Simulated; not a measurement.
The parent structure is AlNi in the CsCl type structure (space group Pm-3m, No. 221; not spin-polarised; relaxed with 0.1 eV smearing).

```xyz
2
Lattice="2.8931 0.0000 0.0000 0.0000 2.8931 0.0000 0.0000 0.0000 2.8931" Properties=species:S:1:pos:R:3 pbc="T T T"
Al     0.0000     0.0000     0.0000
Ni     1.4466     1.4466     1.4466
```

Cartesian axes are those of the cell as printed.

All numbers come from PBE (plane waves to 420 eV, PAW, no SOC), earlier PAW set.

Now apply this change: tensile biaxial strain of 3.69 % in the plane normal to [110], as in epitaxy on a mismatched substrate; the out-of-plane cell vector and the atoms relax.

Problem. How does this affect the out-of-plane strain?

Solution. The out-of-plane strain amounts to -2.46 %.

Problem. Estimate the effect on the energy relative to the base.

Solution. The energy goes up by 29 meV/atom.

Stability against distortions was not tested. Seeded moments were not kept for the base. The final runs are not spin-polarised.

The program is an electronic-structure code.
